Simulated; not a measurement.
A SiS2 chain of edge-sharing tetrahedra, stretched and compressed along its axis from its relaxed period of 5.558 Å, atoms relaxed at each length.

Method: PBE+D3(BJ) (plane waves to 420 eV, PAW). Mesh 1×1×52. No spin polarisation, so a magnetic state wasn't tested. One-dimensional cell, images about 11 Å apart. A single isolated chain, as a model; crystalline SiS2 is built of such chains. Symmetry and one short period hold its shape; lower forms weren't sought. Buckling under compression is shut out by symmetry and the short period. Energies are free energies at a Fermi–Dirac width of 0.02 eV, from the unstrained cell.

```csv
strain (%),energy (meV a period),axial force (nN),PBE gap (eV)
-3.0,+53,-1.02,3.35
-1.5,…,…,…
0.0,0,0.00,3.36
+1.5,…,…,…
+3.0,+52,+0.99,3.35
```

Fill in the missing entries.


- +1.5, energy (meV a period): +13
- +1.5, axial force (nN): +0.50
- +1.5, PBE gap (eV): 3.36
- -1.5, energy (meV a period): +13
- -1.5, axial force (nN): -0.51
- -1.5, PBE gap (eV): 3.36
